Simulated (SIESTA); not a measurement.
# Sensitivity of a calculation on NbCo₃ (Pm-3m, 4 atoms in the cell) to its settings

```
NbCo3
1.0
    3.55990     0.00000     0.00000
    0.00000     3.55990     0.00000
    0.00000     0.00000     3.55990
Nb Co
1 3
Direct
  0.00000   0.00000   0.00000
  0.50000   0.50000   0.00000
  0.00000   0.50000   0.50000
  0.50000   0.00000   0.50000
```

Base run A: GGA PBEsol, numerical atomic orbitals DZP, PseudoDojo PBEsol standard norm-conserving potentials (rewritten from UPF to PSML) run with SIESTA, self-consistent single point.

Its settings: XC.functional = GGA; XC.authors = PBEsol; potentials = PseudoDojo PBEsol standard; PAO.BasisSize = DZP; PAO.EnergyShift = 0.01 Ry; MeshCutoff = 300 Ry; kgrid.MonkhorstPack = 9 9 9; OccupationFunction = FD; ElectronicTemperature = 1160.45 K; MaxSCFIterations = 150; SCF.Mixer.Method = Broyden; SCF.Mixer.Weight = 0.25; SCF.Mixer.History = 6; SCF.DM.Tolerance = 1.0E-05.

The starting cell comes from a database of computed structures (which also holds hypothetical and non-ambient phases and stackings), without a prior relaxation at this level. Its lattice was rescaled by a random factor within 2.5 % of one. Spin polarisation is off except in run D, and no run started from ferromagnetic order, so a lower magnetic state isn't ruled out. Values carry the incompleteness of an atom-centred basis.

ΔF is the free energy per atom less that of run A. A dash stands where there is no value to compare (another energy zero or no entropy term, no result, no spin, no clean gap, or a mesh too coarse for one). 

Run A gave: pressure (GPa) 2.55; k-points 365; ending converged.

Runs:
- B: MeshCutoff: 300 Ry → 150 Ry
- C: OccupationFunction: FD → MP; ElectronicTemperature: 1160.45 K → 2320.9 K; OccupationMPOrder: default → 1
- D: opposed starting moments (0 3 -3 3 μB); Spin: default → polarized; DM.InitSpin: default → [1 +0.00, 2 +3.00, 3 -3.00, 4 +3.00]
- E: kgrid.MonkhorstPack: 9 9 9 → 5 5 5
- F: MaxSCFIterations: 150 → 300; SCF.Mixer.Weight: 0.25 → 0.1; SCF.Mix: default → Hamiltonian
- G: Diag.Algorithm: default → divide-and-conquer

Task: What does run C change against A?

Result: The free energy rises by 16.9 meV/atom and the pressure goes from 2.55 to 2.13 GPa.

Task: What does run E change against A?

Result: The run ended unconverged after 150 iterations.

```json
[
 {"run": "A", "ΔF (meV/atom)": "0.00", "pressure (GPa)": "2.55", "k-points": "365", "ending": "converged"},
 {"run": "B", "ΔF (meV/atom)": "–", "pressure (GPa)": "–", "k-points": "365", "ending": "not converged"},
 {"run": "C", "ΔF (meV/atom)": "16.9", "pressure (GPa)": "2.13", "k-points": "365", "ending": "converged"},
 {"run": "D", "ΔF (meV/atom)": "0.00", "pressure (GPa)": "2.55", "k-points": "365", "ending": "converged"},
 {"run": "E", "ΔF (meV/atom)": "–", "pressure (GPa)": "–", "k-points": "63", "ending": "not converged"},
 {"run": "F", "ΔF (meV/atom)": "0.00", "pressure (GPa)": "2.55", "k-points": "365", "ending": "converged"},
 {"run": "G", "ΔF (meV/atom)": "0.00", "pressure (GPa)": "2.55", "k-points": "365", "ending": "converged"}
]
```
